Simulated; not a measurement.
Polymorphs of Si, HSE06, rigid bands; geometry: cell and atoms relaxed with PBEsol.
- Fd-3m, primitive cell of 2: a = b = c = 3.8422 Å, α = β = γ = 60.00°
- P6_3/mmc, primitive cell of 4: a = b = 3.825 Å, c = 6.324 Å, α = β = 90.00°, γ = 120.00°

```
Space group  volume per atom (Å³)  band gap  electron conductivity mass  hole conductivity mass  Seebeck coefficient, n-type 1e19 cm⁻³
-----------  --------------------  --------  --------------------------  ----------------------  -------------------------------------
Fd-3m                        20.1   1.13 eV                  (withheld)                 0.32 mₑ                             (withheld)
P6_3/mmc                     20.0   0.96 eV                     0.27 mₑ                 0.40 mₑ                              -301 μV/K
```

### Question
Some entries are withheld; supply them.

### Answer

- Fd-3m, electron conductivity mass: 0.27 mₑ
- Fd-3m, Seebeck coefficient, n-type 1e19 cm⁻³: -304 μV/K

Masses are for dilute carriers at 300 K, harmonic means over directions unless an axis is named. Seebeck coefficients are for the stated density at 300 K, with one relaxation time for all states and whether or not that doping can be reached. Spin-orbit coupling is left out.

Si (P6_3/mmc) is not the form stable at room temperature and pressure; it is a metastable, high-pressure, high- or low-temperature or hypothetical form.
